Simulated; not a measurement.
## silicon (1 1 1) on diamond (1 1 1) (film strained to the substrate, started from cuts of the bulks and a machine-learned relaxation; metallic at this level, with no gap by band count; slabs C98 and Si24, which can lie off the formulas)

A periodic stack without vacuum, silicon (1 1 1) on diamond (1 1 1) (film strained to the substrate, started from cuts of the bulks and a machine-learned relaxation; metallic at this level, with no gap by band count; slabs C98 and Si24, which can lie off the formulas): substrate slab C98, film Si24, surface cells [[-2, 3], [-3, 1]] and [[1, -2], [2, -1]], film strained by -0.3 and -0.3 %, outermost planes C/C and Si/Si as cut, which need not be the usual terminations and can put a slab off its formula.

The start was prepared with a machine-learned potential, and the result is one local minimum, with the in-plane cell held and forces under 0.04 eV/Å; the film can end far from its bulk form.

Methods: PBE (plane waves to 420 eV, PAW); HSE06 (plane waves to 420 eV, PAW). Geometries and values that name no level are of the first. No spin–orbit coupling; PBE gaps are too small against experiment. Its k-point mesh 4×4×1, Fermi–Dirac width 0.05 eV. HSE06 ran on meshes of its own (9×9×9, 3×3×5); its edges and gaps are taken over the mesh and over extra points off it, mostly where PBE has its edges.

- interface area: 38.7 Å²
- period: 27.51 Å
- heights between the nearest atoms of the two slabs at the two interfaces: -0.24 and 1.11 Å
- C–Si contacts across the interfaces within 1.22 times the sum of covalent radii: 15, mean 1.91 Å
- valence offset, film less substrate (PBE, at the middle of a substrate layer that carries a field): +0.31 eV
- valence offset, film less substrate (HSE06 edges on the PBE line-up, at the middle of a substrate layer that carries a field): +0.59 eV
- conduction offset (HSE06 edges on the PBE line-up, at the middle of a substrate layer that carries a field): -3.54 eV
- spin-polarised check at this geometry: falls back to no moment
- slope of the mean potential energy in the substrate: +1.7 MV/cm × e

```xyz
122
Lattice="6.6815 0.0004 0.0591 3.3412 5.7860 -0.0638 0.8363 -2.1607 27.5568" Properties=species:S:1:pos:R:3 pbc="T T T"
C      3.5717     4.1302     0.9446
C      8.9603     3.5477     1.0042
C      3.3031     2.4728     0.8914
C      5.9886     3.5079     0.8864
C      7.0704     1.0176     0.8381
C      5.8026     0.4512     0.9712
C      6.4772     4.8179     0.8627
C      3.9233     4.5140     2.3808
C      8.3276     3.6949     2.4299
C      3.4733     2.0615     2.3686
C      5.8768     2.9803     2.3860
C      7.6932     1.2198     2.3416
C      5.4241     0.4231     2.4414
C      6.3961     5.3286     2.3117
C      6.3283     1.5528     2.9455
C      3.9670     0.6853     2.8451
C      9.2169     4.8329     2.9826
C      1.5625    -0.1516     2.8258
C      6.8617     4.0031     2.9378
C      4.4335     3.1781     2.9229
C      2.0353     2.3113     2.8744
C      6.3284     1.5627     4.4858
C      3.9451     0.7170     4.4465
C      9.1949     4.8587     4.4877
C      1.5594    -0.1097     4.4282
C      6.8292     4.0270     4.4637
C      4.4213     3.1951     4.4514
C      2.0252     2.3488     4.4273
C      5.3764     4.3114     4.9338
C      2.9824     3.4759     4.9430
C      4.8906     1.8274     4.9780
C      7.2840     2.6542     5.0006
C      2.5095     0.9918     4.9531
C      6.8103     0.1838     5.0203
C      7.7608     5.1431     4.9641
C      5.3601     4.3372     6.4838
C      2.9703     3.5031     6.4854
C      4.8782     1.8520     6.5256
C      7.2702     2.6793     6.5412
C      2.4965     1.0219     6.5115
C      6.7974     0.2057     6.5684
C      7.7447     5.1655     6.5049
C      7.7461     1.3104     7.0789
C      5.3560     0.4869     7.0683
C      3.9260     4.6196     6.9841
C      2.9676    -0.3424     7.0595
C      8.2172     3.7899     7.0463
C      5.8298     2.9650     7.0295
C      3.4424     2.1369     7.0233
C      7.7329     1.3345     8.6274
C      5.3418     0.5109     8.6114
C      3.9134     4.6454     8.5306
C      2.9539    -0.3175     8.6024
C      8.2042     3.8133     8.5943
C      5.8156     2.9908     8.5778
C      3.4277     2.1647     8.5703
C      6.7635     4.0987     9.0873
C      4.3767     3.2817     9.0761
C      6.2946     1.6193     9.1155
C      8.6775     2.4418     9.1434
C      3.8965     0.7971     9.1012
C      1.5293    -0.0337     9.1115
C      9.1602     4.9248     9.0841
C      6.7513     4.1258    10.6370
C      4.3584     3.3079    10.6259
C      6.2790     1.6431    10.6545
C      8.6601     2.4649    10.7091
C      3.8841     0.8244    10.6363
C      1.5220    -0.0122    10.6708
C      9.1477     4.9508    10.6193
C      2.4706     1.0930    11.2109
C      6.7726     0.2621    11.1880
C      5.3156     4.4067    11.1633
C      4.3753    -0.5307    11.1521
C      9.5926     3.5891    11.1996
C      7.2162     2.7513    11.1819
C      4.8270     1.9337    11.1172
C      2.4786     1.1207    12.8734
C      6.7650     0.2893    12.7109
C      5.3047     4.4070    12.7646
C      4.3789    -0.4946    12.6523
C      9.5571     3.6209    12.7703
C      7.1742     2.7816    12.7359
C      4.8071     1.9581    12.6123
C      8.0458     3.9531    13.2152
C      5.7127     2.9953    13.2066
C      7.6990     1.4109    13.2815
C      3.4114     2.2866    13.2574
C      5.3655     0.6456    13.1599
C      3.0267    -0.3295    13.3208
C      3.8365     4.7004    13.2544
C      7.2457     4.6650    14.4982
C      5.3366     2.5461    14.7082
C      7.2786     1.2149    14.6939
C      3.7933     2.7607    14.7653
C      5.7687     1.0848    14.6292
C      1.3935     0.9727    15.7273
C      3.5690     4.3199    14.8529
Si     4.2283     0.1961    17.4850
Si     7.9484     3.3563    17.3784
Si     1.2385    -0.6988    16.5458
Si     5.3336    -0.4411    15.5463
Si     2.9276     1.8535    16.2321
Si     6.3140     3.6913    15.8180
Si     3.3662     2.9730    20.0705
Si     3.2386    -0.9177    20.4363
Si     6.7439     0.9199    20.2742
Si     4.4905     0.9314    19.6461
Si     7.7433     2.9465    19.6351
Si     1.1409    -0.9183    19.1538
Si     5.5921    -0.9259    23.4186
Si     2.2266     1.1428    23.4699
Si     5.4988     2.8555    23.3833
Si     3.3551     2.9570    22.4289
Si     3.2620    -0.9122    22.8469
Si     6.7241     0.9832    22.6359
Si     5.4945     0.9222    27.2169
Si     8.6817     3.2606    27.2239
Si     1.7091    -0.8716    26.5209
Si     6.0726    -0.8750    25.7184
Si     2.6284     1.3593    25.8156
Si     4.9015     2.6225    25.6563
```
